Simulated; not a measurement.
Take NaF in the rock salt structure (space group Fm-3m, No. 225; a = 4.6291 Å) as the base. Axes: x, y, z lie along the cube axes.

Level of theory: PBEsol, no spin-orbit coupling.

Perturbation: tensor shear ε_xy = +0.86 % (engineering shear γ = 0.0172), atoms relaxed at fixed cell.

Question: Predict the stress tensor and what it implies for the stiffness.

Answer: Stress of the strained cell less that of the base (GPa, compression positive):
```
   0.00   -0.47    0.00
  -0.47    0.00    0.00
   0.00    0.00   -0.01
```

Then −Δσ/γ with γ = 2ε = 0.0172 gives relaxed-ion elastic constants: C66 ≈ 27 GPa.

Stability against distortions was not tested.
